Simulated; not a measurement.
# MgCdTe₂ (R3m, No. 160, 4 atoms in the cell; start mp-1222019)

The numbers are results of dielectric-dependent PBEsol hybrid (plane waves, PAW), not measurements.

Settings: plane-wave cutoff 460 eV, 6×6×6 k mesh, Fermi–Dirac smearing 0.01 eV, exact-exchange fraction 0.142 as found, scalar-relativistic PAW data made under PBE.

Cell (relaxed with PBEsol):

```
CELL_PARAMETERS angstrom
      2.28783     1.32088     7.44691
     -2.28783     1.32088     7.44691
      0.00000    -2.64176     7.44691
ATOMIC_POSITIONS crystal
  Mg 0.50077 0.50077 0.50077
  Cd 0.99959 0.99959 0.99959
  Te 0.87381 0.87381 0.87381
  Te 0.37581 0.37581 0.37581
```

| Property | Result |
|---|---|
| band gap | 2.08 eV (on the SCF k mesh) |

Note: cell and atoms aren't relaxed at this level (pressure -0.2 GPa).

Spin–orbit coupling is not included; with these elements it can move the gap by several tenths of an eV or more.

The computed numbers hold no vibrational or temperature effects.

A start named mp-… is a Materials Project structure, which need not be a measured phase.
